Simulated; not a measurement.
Terminations of the (110) surface of bcc Nb, measured from the surface 'clean 1x1'. Atoms come from or go to: Al: fcc Al, Au: fcc Au, Ga: alpha gallium, Ge: germanium, In: tetragonal indium, Mn: fcc-type Mn, layered antiferromagnet, Nb: bcc Nb, Pb: fcc Pb, Sc: hcp Sc, V: bcc V. ΔE is the energy of forming the row's surface from that one (negative: more stable at these reservoirs); the vacuum level's shift is aligned on the shared bottom. No zero-point or thermal terms. These are constructed structures in small cells; real faces may alloy, dewet or reconstruct in larger ones, and not all known structures of the face are among them. Slabs of six Nb planes before atoms are added, removed or replaced, Fermi-Dirac smearing of 0.1 eV. Bottom of the slabs: a bare face, its two planes held. Relaxed from the named starts with such symmetry as they have, on meshes of like density; energies extrapolated to zero smearing; no spin-orbit coupling, no U. Spin-polarised runs, if any, are marked in brackets, and their order is one that fits the cell; the others ran without spin. A dash marks a value that is undefined for that row (no clear gap, or no work function of a gapped slab) or was not read reliably on its mesh.

These are PBE (plane waves to 420 eV, PAW) values and carry that method's errors.

| surface | atoms added per 1x1 | ΔE per 1x1 (eV) | shift of the vacuum level (eV) | work function (eV) |
|---|---|---|---|---|
| a pseudomorphic layer of Sc in the host's stacking | +1 Sc | -0.08 | -0.49 | 4.00 |
| a cell of two sites (a+b, b-a) layer of Ga, one a cell, on the site that continues the host's stacking | +0.5 Ga | -0.25 | -0.40 | 4.08 |
| p(2x2) layer of Pb, one a cell, on the site that continues the host's stacking | +0.25 Pb | (withheld) | -0.14 | 4.35 |
| a pseudomorphic layer of In in the host's stacking | +1 In | -0.56 | -0.46 | 4.03 |
| a layer of Ga in place of the second plane | +1 Ga, -1 Nb | -0.14 | 0.42 | 4.91 |
| a pseudomorphic layer of Mn in the host's stacking [spin, 3.3 μB a cell] | +1 Mn | (withheld) | -0.91 | 3.58 |
| a layer of Au in place of the third plane | +1 Au, -1 Nb | -0.26 | -0.02 | 4.46 |
| one row in 2 of the top plane missing | -0.5 Nb | 0.50 | -0.80 | 3.69 |
| a pseudomorphic layer of Au in the host's stacking | +1 Au | (withheld) | -0.05 | 4.44 |
| a layer of Al in place of the second plane | +1 Al, -1 Nb | -0.17 | 0.41 | 4.90 |
| a layer of V in place of the second plane [spin start, no net moment] | -1 Nb, +1 V | 0.10 | 0.00 | 4.49 |
| a layer of Ge in place of the second plane | +1 Ge, -1 Nb | (withheld) | 0.32 | 4.82 |

Question: What belongs in the gaps?

Answer: 
- p(2x2) layer of Pb, one a cell, on the site that continues the host's stacking, ΔE per 1x1 (eV): -0.16
- a pseudomorphic layer of Mn in the host's stacking [spin, 3.3 μB a cell], ΔE per 1x1 (eV): 0.25
- a pseudomorphic layer of Au in the host's stacking, ΔE per 1x1 (eV): -0.77
- a layer of Ge in place of the second plane, ΔE per 1x1 (eV): -0.21
